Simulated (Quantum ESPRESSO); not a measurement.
Input and output of a dielectric-response calculation for BAs (F-43m, 2 atoms in the cell) (Quantum ESPRESSO).

Computed with PBE, SSSP 1.1.2 precision (PBE) pseudopotentials (plane waves; Quantum ESPRESSO).

```xyz
2
Lattice="-2.3828 0.0000 2.3828 0.0000 2.3828 2.3828 -2.3828 2.3828 0.0000" Properties=species:S:1:pos:R:3 pbc="T T T"
B      0.0000     0.0000     0.0000
As    -1.1914     1.1914     1.1914
```

Reference input (self-consistent single point, DFT, PBE, plane waves, SSSP 1.1.2 precision (PBE) pseudopotentials): ecutwfc = 50 Ry; ecutrho = 400 Ry; occupations = smearing; smearing = fermi-dirac; degauss = 0.00147 Ry; potentials = {B: B_pbe_v1.01.uspp.F.UPF, As: As.pbe-n-rrkjus_psl.0.2.UPF}; K_POINTS = automatic 9 9 9 0 0 0; conv_thr = 1e-10 Ry; mixing_beta = 0.4. This run's input differs from it in these lines:

```diff
@@ -15,5 +15,4 @@
  ecutrho = 400
- occupations = 'smearing'
- smearing = 'fermi-dirac'
- degauss = 0.00147
+ occupations = 'fixed'
+ nbnd = 10
 /
@@ -30,3 +29,3 @@
 K_POINTS automatic
-9 9 9  0 0 0
+22 22 22  0 0 0
```

Step 2 (ph.x):

```fortran
phonons at the zone centre
&inputph
 prefix = 'bas'
 outdir = './tmp'
 tr2_ph = 1.0d-14
 trans = .false.
 epsil = .true.
 zeu = .true.
/
0.0 0.0 0.0
```

Output, abridged:

Output of step 1:

```
     Self-consistent Calculation

     iteration #  1     ecut=    50.00 Ry     beta= 0.40

     total energy              =     -24.68256468 Ry
     estimated scf accuracy    <       0.15342885 Ry

     iteration #  2     ecut=    50.00 Ry     beta= 0.40

     total energy              =     -24.70004704 Ry
     estimated scf accuracy    <       0.01221427 Ry

     iteration #  3     ecut=    50.00 Ry     beta= 0.40

     total energy              =     -24.70020382 Ry
     estimated scf accuracy    <       0.00267660 Ry

   [... 4 blocks of this kind left out ...]

     iteration #  8     ecut=    50.00 Ry     beta= 0.40

     total energy              =     -24.70041898 Ry
     estimated scf accuracy    <          7.1E-10 Ry

     iteration #  9     ecut=    50.00 Ry     beta= 0.40
     End of self-consistent calculation

     Number of k-points >= 100: set verbosity='high' to print the bands.

     highest occupied, lowest unoccupied level (ev):     8.7448    9.9064

!    total energy              =     -24.70041898 Ry
     estimated scf accuracy    <          2.2E-11 Ry

     convergence has been achieved in   9 iterations

     Forces acting on atoms (cartesian axes, Ry/au):

     atom    1 type  1   force =     0.00000000    0.00000000   -0.00000000
     atom    2 type  2   force =    -0.00000000   -0.00000000    0.00000000

     Total force =     0.000000     Total SCF correction =     0.000000

          total   stress  (Ry/bohr**3)                   (kbar)     P=       44.78
   0.00030441   0.00000000  -0.00000000           44.78        0.00       -0.00
   0.00000000   0.00030441  -0.00000000            0.00       44.78       -0.00
  -0.00000000  -0.00000000   0.00030441           -0.00       -0.00       44.78

   JOB DONE.
```

Output of step 2:

```
     Reading xml data from directory:

     ./tmp/bas.save/

     G-vector sticks info
     --------------------
     sticks:   dense  smooth     PW     G-vecs:    dense   smooth      PW
     Sum        1123     559    187                24693     8657    1639

     Reading collected, re-writing distributed wavefunctions in ./tmp/

     Number and degeneracy of irreps per q-point
       N         xq(1)         xq(2)         xq(3)   N irreps
       1   0.000000000   0.000000000   0.000000000       2
        3   3

     Calculation of q =    0.0000000   0.0000000   0.0000000

     phonons at the zone centre

     bravais-lattice index     =            2
     lattice parameter (alat)  =       9.0058  a.u.
     unit-cell volume          =     182.6021 (a.u.)^3
     number of atoms/cell      =            2
     number of atomic types    =            2
     kinetic-energy cut-off    =      50.0000  Ry
     charge density cut-off    =     400.0000  Ry
     convergence threshold     =      1.0E-14
     beta                      =       0.7000
     number of iterations used =            4
     Exchange-correlation= PBE
                           (   1   4   3   4   0   0   0)

     crystal axes: (cart. coord. in units of alat)
               a(1) = ( -0.5000  0.0000  0.5000 )
               a(2) = (  0.0000  0.5000  0.5000 )
               a(3) = ( -0.5000  0.5000  0.0000 )

     reciprocal axes: (cart. coord. in units 2 pi/alat)
               b(1) = ( -1.0000 -1.0000  1.0000 )
               b(2) = (  1.0000  1.0000  1.0000 )
               b(3) = ( -1.0000  1.0000 -1.0000 )

     Atoms inside the unit cell:

     Cartesian axes

     site n.  atom      mass           positions (alat units)
        1  B      10.8100   tau(    1) = (    0.00000    0.00000    0.00000  )
        2  As     74.9216   tau(    2) = (   -0.25000    0.25000    0.25000  )

     25 Sym.Ops. (with q -> -q+G )

     G cutoff =  821.7583  (  24693 G-vectors)     FFT grid: ( 45, 45, 45)
     number of k points=   328

     ./B_pbe_v1.01.uspp.F.UPF
     Pseudo is Ultrasoft + core correction, Zval =  3.0
     Using radial grid of  781 points,  4 beta functions with:
     Q(r) pseudized with  8 coefficients,  rinner =    1.100   1.100   1.100

     ./As.pbe-n-rrkjus_psl.0.2.UPF
     Pseudo is Ultrasoft + core correction, Zval =  5.0
     Using radial grid of 1209 points,  4 beta functions with:
     Q(r) pseudized with 0 coefficients

     Mode symmetry, T_d (-43m)  point group:

     Electric field:
     Dielectric constant
     Born effective charges as d Force / d E

     Atomic displacements:
     There are    2 irreducible representations

     Representation     1      3 modes -  To be done

     Representation     2      3 modes -  To be done

     Electric Fields Calculation

      iter #   1   av.it.:   6.1
      thresh= 1.000E-02 alpha_mix =  0.700 |ddv_scf|^2 =  2.761E-08

      iter #   2   av.it.:  12.3
      thresh= 1.662E-05 alpha_mix =  0.700 |ddv_scf|^2 =  9.113E-10

   [... 2 blocks of this kind left out ...]

      iter #   5   av.it.:  12.0
      thresh= 7.241E-08 alpha_mix =  0.700 |ddv_scf|^2 =  9.700E-16

     End of electric fields calculation

          Dielectric constant in cartesian axis

          (       9.770247523       0.000000000       0.000000000 )
          (       0.000000000       9.770247523      -0.000000000 )
          (       0.000000000      -0.000000000       9.770247523 )

          Effective charges (d Force / dE) in cartesian axis without acoustic sum rule applied (asr)

           atom    1  B     Mean Z*:       -0.50731
      Ex  (       -0.50731       -0.00000       -0.00000 )
      Ey  (       -0.00000       -0.50731       -0.00000 )
      Ez  (       -0.00000       -0.00000       -0.50731 )
           atom    2  As    Mean Z*:        0.50343
      Ex  (        0.50343        0.00000       -0.00000 )
      Ey  (        0.00000        0.50343       -0.00000 )
      Ez  (       -0.00000       -0.00000        0.50343 )

          Effective charges Sum: Mean:       -0.00388
             -0.00388       -0.00000       -0.00000
             -0.00000       -0.00388       -0.00000
             -0.00000       -0.00000       -0.00388

          Effective charges (d Force / dE) in cartesian axis with asr applied:
           atom    1  B     Mean Z*:       -0.50537
      E*x (       -0.50537       -0.00000       -0.00000 )
      E*y (       -0.00000       -0.50537        0.00000 )
      E*z (       -0.00000        0.00000       -0.50537 )
           atom    2  As    Mean Z*:        0.50537
      E*x (        0.50537        0.00000        0.00000 )
      E*y (        0.00000        0.50537       -0.00000 )
      E*z (        0.00000       -0.00000        0.50537 )
   JOB DONE.
```

The run converged in 9 iterations. 

Summary of the result:
* **Free energy E − TS**: -336.0663 eV
* **Top of the valence band (on the code's own zero)**: 8.74 eV
* **Gap on the k-point mesh**: 1.16 eV
* **Pressure**: 4.48 GPa
* **ε∞ at this k-point mesh, which may be far from converged in small-gap cells (xx, yy, zz)**: 9.77, 9.77, 9.77
* **Born charges at this mesh (mean of the diagonal, e)**: B -0.51, As 0.51

The starting cell has typed, rounded lattice constants, without a prior relaxation at this level. Its lattice was rescaled by up to half a per cent. With a pressure of about 4 GPa the cell is away from its equilibrium volume at this level.
